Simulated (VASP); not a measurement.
## Li2Se: transverse stress against strain

Li2Se (antifluorite, Fm-3m, 17.624 Å³/atom and stress up to 0.23 GPa in the relaxed cell, cube axes along x, y and z) under an equal strain ε along x and y, with z held. PBEsol in VASP (plane waves, PAW), 600 eV, 10×10×10 Γ-centred mesh, Gaussian smearing 0.05 eV; ions are relaxed, or left where forces stay under 0.02 eV/Å, within the symmetry of each cell. Stress is positive for a compressed cell.

Here s stands for strain and y for stress zz.

| strain (%) | stress zz (GPa) |
|---|---|
| -1.50 | 0.37 |
| -1.00 | 0.16 |
| -0.50 | -0.04 |
| 0.00 | -0.23 |
| 0.50 | -0.40 |
| 1.00 | -0.57 |
| 1.50 | -0.72 |
| 3.00 | ? |

Task: Fit y against s with a straight line, and predict the withheld value at s = 3.00.

Result: Means: s 0, y -0.204. About the means, the sum of products is -2.5450 and the sum of squares of s is 7.0000; the slope is their ratio. Least squares gives y = -0.204 - 0.3636·s. Residuals (row less fit): 0.029, 0.000, -0.018, -0.026, -0.014, -0.002, 0.029; standard error 0.024 (degrees of freedom: 5). The slope gives the elastic constant 2C12 = 36.4 ± 0.9 GPa (± standard error of the fit, which holds the terms cut off). At the withheld row, y = -0.204 - 0.3636 × 3.0 = -1.295 GPa. The calculation gives -1.13 GPa, 0.165 GPa above the prediction (11.0 % of the range of y with the withheld value counted in). The row lies outside the fitted rows, so this is an extrapolation. From the scatter of the fitted rows alone, a prediction at this place has a standard error of 0.037 GPa, so the miss is 4.5 times that.

A polynomial of degree 2 through the 12 other runs of the series gives -1.12 there, so most of the miss is curvature that the fit leaves out. Rows are the converged runs of the series near zero and its far end, less any whose ions stayed unrelaxed beside relaxed ones; series whose fitted rows scatter by over a few per cent of the range, as at a crossing or softening among them, aren't shown in this form. Most that stay on the fit to the last digits aren't either.
